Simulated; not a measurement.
The parent structure is Ba in the bcc (W type) structure (space group Im-3m, No. 229; relaxed with 0.1 eV smearing).

```
Ba
1.0
   -2.44095     2.44095     2.44095
    2.44095    -2.44095     2.44095
    2.44095     2.44095    -2.44095
Ba
1
Direct
  0.00000   0.00000   0.00000
```

Cartesian axes are those of the cell as printed.

Level of theory: PBEsol (plane waves to 420 eV, PAW, without spin-orbit coupling).

Before the change:

The shortest interatomic distance is 4.228 Å.

One thing is altered: a pure shear with ε_yz = ε_zy = -0.0060, atoms relaxed at fixed cell.

Task: What does the calculation give for the stress and shortest interatomic distance after the change?

Result: The stress (xx, yy, zz, yz, xz, xy; compression positive) amounts to (0.0, 0.0, 0.0, 0.1, 0.0, 0.0) GPa; the shortest interatomic distance falls by 0.017 Å, from 4.228 Å to 4.211 Å.

Only the changed cell carries an imposed strain. Stability against distortions was not tested.

The program is an electronic-structure code.
